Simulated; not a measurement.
**Cd(GaTe2)2: energy against strain**

Cd(GaTe2)2 (I-4, 31.381 Å³/atom and stress up to 0.01 GPa in the relaxed cell, c along z) under a strain ε along c (axis z), the other axes held. PBEsol in a plane-wave DFT program (PAW, default set), 420 eV, 8×8×8 Γ-centred mesh, Fermi-Dirac smearing 0.05 eV; ions are relaxed, or left where forces stay under 0.02 eV/Å, within the symmetry of each cell.

Here s stands for strain and y for E less E0.

| strain (%) | E less E0 (meV/atom) |
|---|---|
| -3.00 | ? |
| -1.50 | 1.08 |
| -0.75 | 0.27 |
| 0.00 | 0.00 |
| 0.75 | 0.25 |
| 1.50 | 1.00 |

Taking a parabola for y over the 5 complete rows: Least squares gives y = 0.000 - 0.0240·s + 0.4622·s². Residuals (row less fit): 0.004, -0.008, 0.000, 0.008, -0.004; standard error 0.009 (degrees of freedom: 2). Twice the quadratic coefficient over the volume, 2 × 0.4622 meV × 10⁴ × 0.1602 / 31.381 Å³, is the elastic constant C33 = 47.2 ± 0.4 GPa (± standard error of the fit, which holds the terms cut off).

Task: What does the fit predict for y at s = -3.00, and how far is the calculated value from it?

Result: y = 0.000 - 0.0240 × (-3.00) + 0.4622 × (-3.00)² = 4.232 meV/atom. The calculation gives 4.32 meV/atom, 0.088 meV/atom above the prediction (2.0 % of the range of y in the table). The row lies outside the fitted rows, so this is an extrapolation. From the scatter of the fitted rows alone, a prediction at this place has a standard error of 0.037 meV/atom, so the miss is 2.4 times that.

A polynomial of degree 3 through the 8 other runs of the series gives 4.32 there, so most of the miss is curvature that the fit leaves out. The start is a measured cell from the literature; how it stands against other phases or cation orders wasn't checked. Spin-orbit coupling is left out, which can shift these values for the heavy elements here. Rows are the converged runs of the series near zero and its far end; series whose fitted rows scatter by over a few per cent of the range, as at a crossing or softening among them, aren't shown in this form, nor equations of state whose B0' disagrees with the runs' pressures. Most that stay on the fit to the last digits aren't either.
